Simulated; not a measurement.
# PbI2: response to strain

Take PbI₂ in the CdI2 type structure (space group P-3m1, No. 164; a = 4.5599 Å, c = 7.0539 Å) as the base.

Strains are applied to the cell and any free atomic positions relax.

Calculations: r2SCAN+rVV10, scalar-relativistic without spin-orbit coupling.

Notes on the quantities. energy relative to the base: free energy F.

```tsv
isotropic strain (%)	energy relative to the base (meV/atom)
-2.31	10.7
0	0.0
0.15	?
1.11	1.9
3.58	17.7
```

### Question
Fit ΔE = Aε² + Bε³ (ε in %) to the rows shown and predict the withheld row.

### Answer
Least squares on the printed values gives A = 1.76 and B = -0.11 meV/atom (largest residual 0.1 meV/atom); this predicts 0.0 meV/atom, and the run gives 0.0 meV/atom, in agreement.

Whether these cells are dynamically stable was not tested.
